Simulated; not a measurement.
Polymorphs of SiO$_{2}$, PBEsol, rigid bands; geometry: cell and atoms relaxed with PBEsol.
- P3_221, primitive cell of 9: a = 4.9487 Å, b = 4.9487 Å, c = 5.4412 Å, α = 90.00°, β = 90.00°, γ = 120.00°
- P6_422, primitive cell of 9: a = b = 5.080 Å, c = 5.559 Å, α = β = 90.00°, γ = 120.00°
- P4_2/mnm, primitive cell of 6: a = b = 4.1945 Å, c = 2.6784 Å, α = β = γ = 90.00°
- I-42d, primitive cell of 6: a = b = c = 5.0862 Å, α = β = 121.34°, γ = 87.69°
- R-3m, primitive cell of 36: a = 9.3074 Å, b = 9.3074 Å, c = 9.3074 Å, α = 94.27°, β = 94.27°, γ = 94.27°
- P4_12_12, primitive cell of 12: a = b = 5.030 Å, c = 7.013 Å, α = β = γ = 90.00°

```csv
Space group,volume per atom (Å³),band gap,electron conductivity mass,hole conductivity mass,"Seebeck coefficient, n-type 1e19 cm⁻³"
P3_221,12.8,5.72 eV,0.51 mₑ,…,-214 μV/K
P6_422,13.8,5.54 eV,0.53 mₑ,3.6 mₑ,-219 μV/K
P4_2/mnm,7.9,5.35 eV,0.45 mₑ,…,-199 μV/K
I-42d,15.2,5.82 eV,0.56 mₑ,4.3 mₑ,…
R-3m,22.2,5.82 eV,…,46 mₑ,-251 μV/K
P4_12_12,14.8,5.57 eV,…,…,-223 μV/K
```

Question: Complete the blanks.

Answer: 
- P3_221, hole conductivity mass: 4.9 mₑ
- P4_2/mnm, hole conductivity mass: 1.28 mₑ
- I-42d, Seebeck coefficient, n-type 1e19 cm⁻³: -225 μV/K
- R-3m, electron conductivity mass: 0.70 mₑ
- P4_12_12, electron conductivity mass: 0.55 mₑ
- P4_12_12, hole conductivity mass: 2.4 mₑ

Masses are for dilute carriers at 300 K, harmonic means over directions unless an axis is named. Seebeck coefficients are for the stated density at 300 K, with one relaxation time for all states and whether or not that doping can be reached. Spin-orbit coupling is left out.

SiO2 (P6_422) is not the form stable at room temperature and pressure; it is a metastable, high-pressure, high- or low-temperature or hypothetical form. SiO2 (P4_2/mnm) is not the form stable at room temperature and pressure; it is a metastable, high-pressure, high- or low-temperature or hypothetical form. SiO2 (I-42d) is not the form stable at room temperature and pressure; it is a metastable, high-pressure, high- or low-temperature or hypothetical form. SiO2 (R-3m) is not the form stable at room temperature and pressure; it is a metastable, high-pressure, high- or low-temperature or hypothetical form. SiO2 (P4_12_12) is not the form stable at room temperature and pressure; it is a metastable, high-pressure, high- or low-temperature or hypothetical form.
